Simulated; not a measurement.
A 48-atom cell of Pt on the S site in monolayer 1H WS2, charge 0, off equilibrium (a step of a relaxation). All values below come from PBE, PAW (plane waves to 420 eV). 3×3×1 Γ-centred k-points, no spin polarisation. The relaxation began from host sites, with small random moves.

```
48
Lattice="12.750 0.000 0.000 -6.375 11.041 0.000 0.000 0.000 20.000" Properties=species:S:1:pos:R:3 pbc="T T T"
W     -0.028     1.871     9.949
Pt     1.615     0.891    11.745
S      1.617     0.911     8.461
W     -1.594     4.601    10.006
S      0.002     3.676    11.597
S     -0.008     3.691     8.417
W     -3.187     7.358     9.998
S     -1.600     6.442    11.574
S     -1.598     6.436     8.428
W     -4.791    10.048     9.959
S     -3.213     9.217    11.558
S     -3.188     9.185     8.406
W      3.243     1.866     9.998
S      4.798     0.894    11.588
S      4.788     0.930     8.422
W      1.587     4.598    10.005
S      3.172     3.708    11.576
S      3.189     3.686     8.423
W     -0.003     7.357    10.001
S      1.593     6.444    11.566
S      1.595     6.442     8.427
W     -1.603    10.121     9.998
S      0.001     9.195    11.572
S     -0.001     9.198     8.430
W      6.381     1.835    10.002
S      7.971     0.921    11.575
S      7.973     0.919     8.431
W      4.777     4.609    10.000
S      6.370     3.683    11.570
S      6.375     3.681     8.434
W      3.191     7.365     9.996
S      4.778     6.445    11.574
S      4.785     6.445     8.426
W      1.594    10.123    10.002
S      3.188     9.200    11.568
S      3.189     9.206     8.427
W      9.566     1.840    10.001
S     11.190     0.920    11.550
S     11.149     0.919     8.411
W      7.968     4.603    10.001
S      9.559     3.682    11.573
S      9.561     3.684     8.430
W      6.371     7.360    10.003
S      7.972     6.442    11.572
S      7.965     6.444     8.427
W      4.789    10.122    10.003
S      6.357     9.208    11.597
S      6.362     9.184     8.412
```

Task: Which atoms (counted from 1) feel the largest forces, and how much energy is released by the end of this relaxation?

Result: 
```csv
atom,Fx,Fy,Fz,size (eV/Å)
W1,0.24,-0.25,0.64,0.73
Pt2,-0.18,0.09,0.60,0.63
W10,-0.05,0.55,0.29,0.62
S5,0.05,-0.17,-0.46,0.49
S47,0.24,0.00,-0.38,0.45
```
Relaxation lowers the energy by 0.11 eV.
